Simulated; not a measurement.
Given:

End structure of a slab of composition Si4F (10 atoms a cell, 13.5 Å from the lowest to the highest atom), built from the crystal Si of space group 227, at the in-plane lattice given:

```xyz
10
Lattice="3.8396 0.0000 0.0000 1.9198 3.3252 0.0000 0.0000 0.0000 32.5000" Properties=species:S:1:pos:R:3 pbc="T T T"
Si     1.9198     1.1084     9.5910
Si     3.8396     2.2168    10.3581
Si     3.8396     2.2168    12.7252
Si     0.0000     0.0000    13.5225
Si     0.0000     0.0000    15.8863
Si     1.9198     1.1084    16.6836
Si     1.9198     1.1084    19.0507
Si     3.8396     2.2168    19.8178
F      1.9198     1.1084     7.9706
F      3.8396     2.2168    21.4382
```

Set-up: 10 atoms; mesh 6x6x1; 0.025 eV smearing; dipole correction on; single point; on the structure that PBE left; no spin, no spin-orbit, no U.

Question: What is the computed gap of the slab on its k-mesh (HSE06, at the PBE geometry)?

Answer: 1.45 eV

Question: What highest filled level below the top vacuum level does HSE06, at the PBE geometry give?

Answer: 7.12 eV
